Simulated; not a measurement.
Band offsets of HgS less CdS at a (110) junction, both in the zinc blende type (CdS and HgS held in this type, which need not be the stable form) on the lattice of CdS, plain interfaces, from a 11/9 superlattice relaxed at PBE. Every level ran on that geometry; hybrids on coarser meshes.

Values marked by level come from PBE (plane waves to 420 eV, PAW); HSE06 (plane waves to 420 eV, PAW); HSE06 with spin-orbit coupling (plane waves to 420 eV, PAW). Geometries and values that name no level are of the first. Values not marked SOC have no spin–orbit coupling. Its k-point mesh 7×5×1, Fermi–Dirac width 0.01 eV. HSE06 ran on meshes of its own (5×4×5, 4×3×1, 4×3×4); its edges and gaps are taken over the mesh and over extra points off it, mostly where PBE has its edges.

| level | valence offset (eV) | conduction offset (eV) | alignment |
|---|---|---|---|
| HSE06 | +0.68 | -1.06 | – |
| HSE06+SOC | +0.70 | -1.03 | type I |

Task: Why is there no PBE row?

Result: PBE closes the gap, or all but closes it, in a layer or in the superlattice, so band counts don't tell its edges and its line-up can't be trusted.
